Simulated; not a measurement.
A periodic model of amorphous Si24O48H2: The frame is taken from the quench, at a set temperature of 300 K (mean kinetic temperature of the stretch 379 K), run with the CHGNet potential and a short-range wall. O atoms were pushed apart under 1.9 Å during the dynamics, to hinder bonds among them. The volume is set by the preparation, not predicted. It is a model cell: composition and starting density were chosen by hand, and all elements were melted together. Formal charges leave 2 electrons over. The stretch lasted under a few ps.

```
HO24Si12
1.0
   10.60574     0.00000     0.00000
    0.00000    10.60574     0.00000
    0.00000     0.00000    10.60574
Si O H
24 48 2
Cartesian
  5.54434   0.14065   6.80279
  7.56269   6.29788   4.92376
  3.93755   0.39116   1.44451
  5.58570   1.62270   9.70315
  1.03630   5.07622   2.68572
  4.64699   5.64514   6.23034
  0.33813   3.38838   0.20992
  5.73350   6.61808   0.17158
  8.52330   7.92740  10.49184
  6.22367   4.78517   2.46359
  3.72520   3.92252   3.77910
  0.88010   0.82180   1.60750
  2.46169   5.70471   8.07849
  9.68561   3.86975   5.03226
 10.56679   9.04704   7.26771
  8.18911   9.48304   5.37173
  3.54298   1.31121   5.31232
  9.90972   9.63935  10.26231
 10.23015   6.47123   8.44886
  0.28905   3.85016   7.77215
  9.10551   1.18142   3.49259
  2.74569  10.03658   6.38699
  4.94853   4.58363   8.86675
  7.98469   2.62121   0.93790
  4.99873   3.13955   9.51767
 10.00517   8.32757   0.63805
  0.00046   9.63162   8.77798
  8.34795  10.50597   4.11962
  6.11753   6.22403   5.72282
  9.03627   2.55474   4.30938
  8.37877   1.52424   2.06187
  3.17369   2.45278   4.18811
  7.09897   7.39314   0.51487
  1.22056   2.28558   1.03257
  8.03947   7.91269   4.97247
  9.62684   9.81029   6.12989
  5.14965   4.43007   7.27677
  5.12970   1.34432   5.70373
  7.24882   3.89752   1.61354
  9.81308   5.05308   7.99364
 10.03077   7.52596   7.26504
  8.30184   9.43687   9.84507
  4.45357   7.60190  10.58587
  3.06560  10.39440   4.79595
 10.47335   0.39399   0.35830
  2.68024   1.19241   6.73299
  8.68664   5.17068   5.35434
  0.06906   0.89774   3.01523
  4.39293   0.75336  10.50959
  1.54768   9.05557   6.73049
  0.19376   4.42052   3.94716
  2.31869   0.08078   1.57385
  6.85484   9.94255   6.16877
  1.67491   4.58629   7.17575
  0.72160   3.26938   9.19911
  3.43019   5.11932   9.24460
  5.26154   3.72784   3.16401
  3.87604   5.00227   5.00466
  4.27653   9.62394   6.97040
  0.52302   4.76175   1.07588
  6.93687   1.73846  10.51232
  9.02883   6.71653   9.54057
  9.30967   3.20072   0.14532
  5.37943   5.74585   1.47631
  3.58576   6.59922   7.17677
  2.60669   4.52225   2.74275
 10.24246   3.06860   6.41487
  7.06912   5.89199   3.39013
  5.93291   0.84663   8.27484
  1.23880   6.57440   8.83691
  6.00238   5.71692   9.44675
  0.97426   6.63460   2.87588
  0.85071   7.21079   2.10507
  3.73861   7.59219   9.85931
```

All values below come from PBE, scalar-relativistic without spin-orbit coupling (plane waves to 420 eV, PAW). Sampling: the zone centre alone; Fermi-Dirac width 0.02 eV; no spin polarisation.

**Question.** What static pressure (without the ions' kinetic part) does the frame have on this sampling and cutoff?

**Answer.** -0.89 GPa

**Question.** Predict the force on each atom.

**Answer.** 
| atom | Fx | Fy | Fz |
|---|---|---|---|
| Si1 | 0.64 | -0.21 | 0.77 |
| Si2 | -1.33 | 0.45 | -1.03 |
| Si3 | 1.20 | -0.19 | 0.91 |
| Si4 | -1.47 | -0.83 | -0.95 |
| Si5 | 0.63 | -2.14 | -1.08 |
| Si6 | 1.90 | 0.13 | 1.41 |
| Si7 | -0.77 | -0.43 | 0.26 |
| Si8 | -1.09 | 0.30 | -0.27 |
| Si9 | -2.48 | -2.49 | 0.52 |
| Si10 | 1.46 | 1.92 | -0.05 |
| Si11 | -0.08 | 0.74 | -0.59 |
| Si12 | -0.50 | 0.13 | -0.79 |
| Si13 | 0.00 | 0.86 | 0.17 |
| Si14 | 0.25 | -0.32 | -0.13 |
| Si15 | 0.15 | 0.65 | -1.37 |
| Si16 | 0.13 | 0.27 | 0.28 |
| Si17 | -0.54 | 0.91 | -1.23 |
| Si18 | 1.38 | 3.64 | -0.75 |
| Si19 | -0.09 | 1.60 | 1.57 |
| Si20 | 0.07 | 0.45 | -2.58 |
| Si21 | 0.17 | 0.08 | -1.81 |
| Si22 | 1.67 | 1.42 | 0.30 |
| Si23 | -0.04 | 0.55 | 0.54 |
| Si24 | -0.65 | -0.95 | -0.83 |
| O25 | 0.43 | -1.21 | 0.40 |
| O26 | -0.78 | -0.13 | 0.19 |
| O27 | 0.53 | 0.01 | -0.11 |
| O28 | 0.09 | 0.15 | -0.63 |
| O29 | -0.48 | 0.41 | 0.75 |
| O30 | -0.55 | 0.70 | 0.74 |
| O31 | -0.30 | -0.12 | 0.04 |
| O32 | 0.24 | -0.54 | 1.12 |
| O33 | 1.98 | 1.25 | 0.13 |
| O34 | -0.02 | 1.60 | -0.24 |
| O35 | 0.06 | -1.47 | -0.15 |
| O36 | 0.29 | -0.57 | 1.38 |
| O37 | -0.51 | 0.58 | -0.95 |
| O38 | 0.33 | -0.66 | 0.50 |
| O39 | 0.76 | -0.45 | -0.64 |
| O40 | -0.28 | -2.87 | -0.72 |
| O41 | -0.13 | 0.51 | -0.82 |
| O42 | 0.56 | -0.36 | 0.67 |
| O43 | -1.45 | 0.77 | -1.33 |
| O44 | -0.17 | -0.03 | -0.15 |
| O45 | -0.44 | -1.69 | 0.10 |
| O46 | -0.35 | -1.52 | -0.18 |
| O47 | 0.12 | -0.39 | 0.03 |
| O48 | 0.12 | -0.63 | 0.47 |
| O49 | 0.36 | 0.64 | -0.94 |
| O50 | -0.92 | 0.06 | 0.46 |
| O51 | 0.08 | -0.16 | -0.04 |
| O52 | -0.76 | -0.58 | -0.02 |
| O53 | -0.79 | 0.42 | 0.95 |
| O54 | 0.04 | -0.14 | 0.20 |
| O55 | 0.13 | -0.43 | 0.96 |
| O56 | -0.39 | -0.17 | 0.04 |
| O57 | -1.91 | -0.31 | 1.02 |
| O58 | -0.76 | -0.49 | -0.79 |
| O59 | -0.07 | 0.76 | 0.12 |
| O60 | 0.51 | 0.30 | 1.12 |
| O61 | 2.50 | 1.24 | 1.74 |
| O62 | 0.49 | 0.45 | -0.05 |
| O63 | -0.68 | -0.78 | 0.35 |
| O64 | -0.46 | -0.52 | 0.16 |
| O65 | -0.07 | -1.08 | -1.15 |
| O66 | -0.11 | -0.06 | 0.39 |
| O67 | 0.60 | 1.34 | 0.87 |
| O68 | 0.19 | -0.71 | 0.17 |
| O69 | -0.59 | -0.30 | -0.77 |
| O70 | 0.46 | -0.27 | -0.14 |
| O71 | -0.28 | -0.95 | -0.28 |
| O72 | -0.23 | 1.99 | 0.14 |
| H73 | -0.03 | 0.01 | 0.03 |
| H74 | 2.00 | -0.20 | 1.60 |
(forces in eV/Å)
